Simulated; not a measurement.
Consider interstitial H in zinc-blende AlN, charge state +1. All values below come from PBE, PAW (plane waves to 420 eV).

Settings: 64 host sites, the relaxed PBE lattice, the Γ point alone, smearing 0.01 eV, spin-restricted, no image-charge correction. Energies are static. The host's phase is taken as given; its stability against other phases was not computed. The charge state is imposed; whether it is stable for some Fermi level was not computed. Sites that were not tried may lie lower.

Barriers: single points on a 2×2×2 k-point mesh shifted by half a step at the bands' geometries.

Relaxed starting cell (atoms counted from 1):

```
CELL_PARAMETERS angstrom
      8.80621     0.00000     0.00000
      0.00000     8.80621     0.00000
      0.00000     0.00000     8.80621
ATOMIC_POSITIONS crystal
  Al 0.99983 0.99959 0.99975
  Al 0.99945 0.99939 0.50125
  Al 0.99945 0.50108 0.99956
  Al 0.00032 0.50022 0.50037
  Al 0.50223 0.99828 0.99845
  Al 0.50095 0.99960 0.50087
  Al 0.50096 0.50071 0.99976
  Al 0.50117 0.50109 0.50126
  N  0.12643 0.12407 0.37427
  N  0.12425 0.12423 0.87288
  N  0.12566 0.62454 0.37502
  N  0.12536 0.62490 0.87480
  N  0.62781 0.12424 0.37645
  N  0.62314 0.12605 0.87755
  N  0.62591 0.62492 0.37534
  N  0.62516 0.62576 0.87554
  Al 0.99924 0.24967 0.24983
  Al 0.99902 0.25054 0.74853
  Al 0.99902 0.74838 0.25070
  Al 0.99972 0.75010 0.75026
  Al 0.51412 0.25705 0.25720
  Al 0.50086 0.25043 0.74875
  Al 0.50087 0.74858 0.25060
  Al 0.50054 0.75073 0.75089
  N  0.12643 0.37412 0.12424
  N  0.12566 0.37485 0.62469
  N  0.12425 0.87271 0.12439
  N  0.12536 0.87464 0.62507
  N  0.62782 0.37630 0.12440
  N  0.62591 0.37517 0.62509
  N  0.62316 0.87737 0.12622
  N  0.62515 0.87538 0.62593
  Al 0.24350 0.98639 0.25720
  Al 0.25011 0.99966 0.74874
  Al 0.25087 0.50131 0.24984
  Al 0.24999 0.50151 0.74852
  Al 0.75195 0.99967 0.25058
  Al 0.74979 0.99997 0.75090
  Al 0.75217 0.50152 0.25071
  Al 0.75046 0.50082 0.75027
  N  0.36720 0.13336 0.13350
  N  0.37587 0.12467 0.62495
  N  0.37587 0.62480 0.12483
  N  0.37590 0.62567 0.62583
  N  0.87575 0.12467 0.12483
  N  0.87485 0.12462 0.62585
  N  0.87485 0.62569 0.12479
  N  0.87544 0.62511 0.62527
  Al 0.24351 0.25706 0.98655
  Al 0.25087 0.24967 0.50146
  Al 0.25010 0.74857 0.99982
  Al 0.24999 0.74837 0.50167
  Al 0.75195 0.25042 0.99983
  Al 0.75216 0.25054 0.50168
  Al 0.74980 0.75074 0.00014
  Al 0.75045 0.75011 0.50099
  N  0.37647 0.37413 0.37429
  N  0.37631 0.37631 0.87287
  N  0.37631 0.87272 0.37646
  N  0.37447 0.87736 0.87753
  N  0.87600 0.37487 0.37503
  N  0.87562 0.37516 0.87481
  N  0.87562 0.87465 0.37533
  N  0.87478 0.87538 0.87554
  H  0.29853 0.20187 0.20204
```
Cell charge +1.

End state 1 differs by these moves (Å; atoms that move under 0.08 Å are left out):

```
atom  element     Δx     Δy     Δz
----  -------  -----  -----  -----
9           N   0.06   0.08  -0.06
17         Al  -0.11   0.07  -0.05
21         Al  -0.11  -0.06  -0.05
33         Al   0.12   0.00  -0.12
41          N   0.06  -0.08  -0.06
49         Al   0.05  -0.07   0.11
50         Al   0.05   0.06   0.11
65          H  -0.85   0.00   0.85
```

What forward and backward barriers to end state 1 does PBE, PAW give?

forward 0.69 eV, backward 0.69 eV; at the saddle point atom 65 has neighbours Al at 1.73; 2 N at 1.41 Å. The saddle point's order was not checked, and it lies on a symmetry element of the cell, where a band can be held.
